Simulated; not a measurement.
Consider this model of liquid or glassy (it is in mid-quench) Si60O30. The frame is taken from the quench, at a set temperature of 1440 K (mean kinetic temperature of the ramp that ends there 1893 K), run with the CHGNet potential and a short-range wall. O atoms were pushed apart under 1.9 Å during the dynamics, to hinder bonds among them. The volume is set by the preparation, not predicted. It is a model cell: composition and starting density were chosen by hand, and all elements were melted together. Formal charges leave 180 electrons over. Levels lie close to the Fermi energy in this frame, and no moments were tried. The stretch lasted under a few ps.

```xyz
90
Lattice="11.7752 0.0000 0.0000 0.0000 11.7752 0.0000 0.0000 0.0000 11.7752" Properties=species:S:1:pos:R:3 pbc="T T T"
Si     1.8562     4.6301     2.9538
Si     8.9598     2.9976     4.1416
Si     6.9421     9.7397     0.8502
Si     7.4988     3.0250     8.8908
Si     7.5505     3.3762     5.7345
Si     0.3283     8.9789     0.5421
Si     4.1637    11.2174     2.9081
Si    10.7629     6.9891     6.4371
Si     1.2772     4.6823     5.1288
Si     5.1687     3.8268    10.2085
Si     7.2649     3.1717     2.4474
Si     5.7165     6.5958     0.0582
Si     1.7495     7.3448    11.1239
Si     0.4695     9.9716     6.3107
Si     0.4299    11.7111     9.3906
Si     2.0083     4.3868    10.6727
Si     3.4688     6.5106     2.3773
Si     9.3222     3.8567    11.5720
Si     5.6975     1.3235     2.9530
Si    11.2681     3.6387     6.9261
Si     1.0783     1.8387     1.3409
Si     0.7952     4.8025     0.8624
Si    10.2144     1.4003     6.5554
Si     0.3136    11.0402     3.7518
Si     5.8523    10.5269     9.8267
Si     8.9783    10.8829     4.6322
Si     9.7207     8.5021     8.1985
Si     5.4456     7.8439     6.1369
Si     6.9502     5.8266     7.0536
Si    10.4867     4.8596     4.7326
Si     6.4130     6.6710     3.8144
Si     9.1598     6.3034     8.1008
Si     2.4050     9.0814     7.4984
Si     3.8733     4.5817     7.4871
Si     1.5824     2.6514     3.8190
Si    10.3493     1.1555     1.6935
Si     3.7446     8.5318    10.8497
Si     5.9291     3.1018     0.8128
Si     3.1934     7.2406     6.5524
Si    10.5692     6.2415    10.1981
Si    10.7610     1.7060     4.1951
Si     0.9856     0.4878     5.7543
Si     3.2022     8.1645     4.5466
Si     1.1340     6.2751     9.3518
Si     1.8689    11.7592     2.3014
Si     2.6841    11.0063     4.6582
Si    10.6424    11.0947     7.6719
Si     6.2443    11.0718     6.9722
Si     8.3181    11.3747     2.3355
Si     4.8981     1.4357     5.4972
Si     1.4857     2.8756     8.9483
Si    10.9150     6.5692     1.4127
Si     8.2888    10.0441     6.5479
Si     7.8968     5.2959     1.7231
Si     4.8756     0.2604    11.5572
Si     7.4596     7.6327    10.1168
Si     3.0242    10.3318    10.1680
Si     9.7788    10.9215     9.7116
Si     4.7533    10.0146     0.9866
Si     1.0056     7.0119     5.4259
O      5.0249    11.5616     6.0948
O      6.9007     4.9203     5.5155
O      1.0263    10.2696     9.7109
O      7.7981     4.8660     0.1522
O      3.7091     0.1689    10.3009
O     11.6351     8.0346     1.9720
O      5.1303     1.4804     0.7861
O     10.3230     6.8663    11.7043
O      6.7362     8.0999     0.0338
O      9.7601     2.7330     0.6898
O      6.2737     2.3755     6.1565
O      8.4059     3.0081    10.2142
O     10.8533     0.0860    10.4580
O      7.1081     6.6927     2.2599
O      4.5734     7.2290     3.4200
O      9.9919     9.2768     9.6895
O      5.3863     4.9756     7.7128
O      6.6291     9.1442     9.5439
O      5.9401     2.7414     9.2279
O      3.2946    10.2902     8.3598
O      9.4780     5.8490     2.0101
O     10.2834     4.7706    10.7174
O      0.0977     3.2676     8.3588
O      1.6142     1.2423     9.3929
O      5.7413     9.4244     6.4849
O      7.2644     9.8676     2.4607
O      6.0965    11.6377     8.6785
O      4.4631     6.0050     1.1011
O      8.4044    10.5806     0.5810
O      2.8057     3.4480     7.9605
```

Calculation: PBE, scalar-relativistic without spin-orbit coupling (plane waves to 420 eV, PAW). Sampling: the zone centre alone; Fermi-Dirac width 0.1 eV; no spin polarisation. One k-point is coarse where levels lie close to the Fermi energy, as here: forces can move by some tenths of an eV/Å on a denser mesh.

Task: What static pressure (without the ions' kinetic part) does the frame have on this sampling and cutoff?

Result: 0.60 GPa

Task: Predict the force on each atom.

Result: 
```json
[
 {"atom": "Si1", "Fx": "1.63", "Fy": "1.80", "Fz": "-2.27"},
 {"atom": "Si2", "Fx": "0.59", "Fy": "0.59", "Fz": "-1.12"},
 {"atom": "Si3", "Fx": "2.06", "Fy": "-0.58", "Fz": "0.40"},
 {"atom": "Si4", "Fx": "2.04", "Fy": "0.24", "Fz": "-1.42"},
 {"atom": "Si5", "Fx": "-2.19", "Fy": "-0.38", "Fz": "2.26"},
 {"atom": "Si6", "Fx": "0.32", "Fy": "-0.42", "Fz": "1.21"},
 {"atom": "Si7", "Fx": "-0.12", "Fy": "-0.16", "Fz": "-0.49"},
 {"atom": "Si8", "Fx": "-0.73", "Fy": "-0.13", "Fz": "0.24"},
 {"atom": "Si9", "Fx": "-1.40", "Fy": "-0.42", "Fz": "1.09"},
 {"atom": "Si10", "Fx": "-0.96", "Fy": "1.21", "Fz": "1.49"},
 {"atom": "Si11", "Fx": "1.14", "Fy": "-0.06", "Fz": "1.91"},
 {"atom": "Si12", "Fx": "-2.01", "Fy": "-0.17", "Fz": "-0.61"},
 {"atom": "Si13", "Fx": "-0.10", "Fy": "0.71", "Fz": "1.97"},
 {"atom": "Si14", "Fx": "0.24", "Fy": "-0.95", "Fz": "-0.35"},
 {"atom": "Si15", "Fx": "-0.15", "Fy": "1.92", "Fz": "-0.20"},
 {"atom": "Si16", "Fx": "0.44", "Fy": "0.53", "Fz": "0.28"},
 {"atom": "Si17", "Fx": "-0.95", "Fy": "-0.60", "Fz": "-0.81"},
 {"atom": "Si18", "Fx": "-5.18", "Fy": "0.90", "Fz": "-4.71"},
 {"atom": "Si19", "Fx": "0.75", "Fy": "-1.00", "Fz": "1.10"},
 {"atom": "Si20", "Fx": "-1.83", "Fy": "-0.11", "Fz": "-3.60"},
 {"atom": "Si21", "Fx": "-1.26", "Fy": "1.19", "Fz": "-0.14"},
 {"atom": "Si22", "Fx": "0.27", "Fy": "0.10", "Fz": "0.47"},
 {"atom": "Si23", "Fx": "0.36", "Fy": "0.29", "Fz": "-0.64"},
 {"atom": "Si24", "Fx": "-1.44", "Fy": "-0.49", "Fz": "1.55"},
 {"atom": "Si25", "Fx": "-0.30", "Fy": "0.43", "Fz": "1.27"},
 {"atom": "Si26", "Fx": "1.48", "Fy": "1.08", "Fz": "-0.99"},
 {"atom": "Si27", "Fx": "-0.09", "Fy": "0.96", "Fz": "-1.09"},
 {"atom": "Si28", "Fx": "1.05", "Fy": "0.05", "Fz": "0.51"},
 {"atom": "Si29", "Fx": "-2.45", "Fy": "-0.15", "Fz": "-0.45"},
 {"atom": "Si30", "Fx": "0.43", "Fy": "0.03", "Fz": "1.27"},
 {"atom": "Si31", "Fx": "-0.99", "Fy": "0.80", "Fz": "-0.06"},
 {"atom": "Si32", "Fx": "0.14", "Fy": "-0.41", "Fz": "0.60"},
 {"atom": "Si33", "Fx": "-0.55", "Fy": "2.62", "Fz": "1.14"},
 {"atom": "Si34", "Fx": "-2.03", "Fy": "1.49", "Fz": "-1.58"},
 {"atom": "Si35", "Fx": "-0.85", "Fy": "-2.97", "Fz": "0.66"},
 {"atom": "Si36", "Fx": "0.53", "Fy": "1.26", "Fz": "0.05"},
 {"atom": "Si37", "Fx": "2.38", "Fy": "-2.64", "Fz": "2.76"},
 {"atom": "Si38", "Fx": "-2.02", "Fy": "-0.08", "Fz": "-2.63"},
 {"atom": "Si39", "Fx": "0.57", "Fy": "-2.65", "Fz": "1.89"},
 {"atom": "Si40", "Fx": "1.20", "Fy": "1.34", "Fz": "-1.45"},
 {"atom": "Si41", "Fx": "1.84", "Fy": "-1.62", "Fz": "-0.12"},
 {"atom": "Si42", "Fx": "0.00", "Fy": "1.32", "Fz": "0.00"},
 {"atom": "Si43", "Fx": "-0.48", "Fy": "1.34", "Fz": "-2.04"},
 {"atom": "Si44", "Fx": "-0.70", "Fy": "-0.60", "Fz": "-1.32"},
 {"atom": "Si45", "Fx": "1.03", "Fy": "-0.68", "Fz": "-0.52"},
 {"atom": "Si46", "Fx": "-0.19", "Fy": "-0.95", "Fz": "0.30"},
 {"atom": "Si47", "Fx": "0.21", "Fy": "1.15", "Fz": "-3.15"},
 {"atom": "Si48", "Fx": "0.60", "Fy": "-2.50", "Fz": "2.37"},
 {"atom": "Si49", "Fx": "-0.97", "Fy": "-1.18", "Fz": "-0.81"},
 {"atom": "Si50", "Fx": "0.72", "Fy": "0.39", "Fz": "-0.55"},
 {"atom": "Si51", "Fx": "3.96", "Fy": "-0.88", "Fz": "2.32"},
 {"atom": "Si52", "Fx": "0.17", "Fy": "-0.69", "Fz": "0.61"},
 {"atom": "Si53", "Fx": "1.16", "Fy": "-0.30", "Fz": "1.19"},
 {"atom": "Si54", "Fx": "1.17", "Fy": "0.93", "Fz": "1.80"},
 {"atom": "Si55", "Fx": "-0.47", "Fy": "-3.52", "Fz": "-1.60"},
 {"atom": "Si56", "Fx": "-1.65", "Fy": "1.58", "Fz": "-0.48"},
 {"atom": "Si57", "Fx": "-2.14", "Fy": "4.15", "Fz": "-4.53"},
 {"atom": "Si58", "Fx": "-2.96", "Fy": "0.39", "Fz": "0.65"},
 {"atom": "Si59", "Fx": "-2.34", "Fy": "0.39", "Fz": "-0.54"},
 {"atom": "Si60", "Fx": "0.86", "Fy": "0.73", "Fz": "-0.46"},
 {"atom": "O61", "Fx": "-0.71", "Fy": "3.85", "Fz": "-1.08"},
 {"atom": "O62", "Fx": "0.68", "Fy": "0.33", "Fz": "1.65"},
 {"atom": "O63", "Fx": "3.22", "Fy": "-0.06", "Fz": "1.37"},
 {"atom": "O64", "Fx": "2.58", "Fy": "-0.40", "Fz": "-0.85"},
 {"atom": "O65", "Fx": "-0.76", "Fy": "-0.53", "Fz": "1.58"},
 {"atom": "O66", "Fx": "-1.12", "Fy": "-0.86", "Fz": "-1.25"},
 {"atom": "O67", "Fx": "0.58", "Fy": "2.29", "Fz": "0.47"},
 {"atom": "O68", "Fx": "-0.49", "Fy": "2.69", "Fz": "-1.01"},
 {"atom": "O69", "Fx": "1.80", "Fy": "0.49", "Fz": "0.85"},
 {"atom": "O70", "Fx": "1.55", "Fy": "-3.42", "Fz": "3.36"},
 {"atom": "O71", "Fx": "-0.43", "Fy": "-0.87", "Fz": "-0.80"},
 {"atom": "O72", "Fx": "0.91", "Fy": "0.71", "Fz": "1.41"},
 {"atom": "O73", "Fx": "2.14", "Fy": "1.11", "Fz": "1.20"},
 {"atom": "O74", "Fx": "-0.68", "Fy": "-0.33", "Fz": "-0.01"},
 {"atom": "O75", "Fx": "1.16", "Fy": "-0.54", "Fz": "0.09"},
 {"atom": "O76", "Fx": "-0.17", "Fy": "-1.39", "Fz": "0.61"},
 {"atom": "O77", "Fx": "2.43", "Fy": "0.40", "Fz": "0.22"},
 {"atom": "O78", "Fx": "1.94", "Fy": "-2.06", "Fz": "-0.38"},
 {"atom": "O79", "Fx": "-0.86", "Fy": "-0.69", "Fz": "0.45"},
 {"atom": "O80", "Fx": "-0.66", "Fy": "-1.34", "Fz": "0.65"},
 {"atom": "O81", "Fx": "0.77", "Fy": "0.00", "Fz": "0.41"},
 {"atom": "O82", "Fx": "0.16", "Fy": "-2.97", "Fz": "0.11"},
 {"atom": "O83", "Fx": "-1.37", "Fy": "0.43", "Fz": "0.25"},
 {"atom": "O84", "Fx": "-2.37", "Fy": "0.02", "Fz": "-0.75"},
 {"atom": "O85", "Fx": "0.59", "Fy": "-0.45", "Fz": "0.92"},
 {"atom": "O86", "Fx": "0.06", "Fy": "0.06", "Fz": "1.18"},
 {"atom": "O87", "Fx": "0.24", "Fy": "-0.84", "Fz": "-3.37"},
 {"atom": "O88", "Fx": "0.83", "Fy": "0.84", "Fz": "-0.16"},
 {"atom": "O89", "Fx": "-0.99", "Fy": "0.37", "Fz": "-0.50"},
 {"atom": "O90", "Fx": "-0.89", "Fy": "-1.46", "Fz": "0.73"}
]
```
(forces in eV/Å)
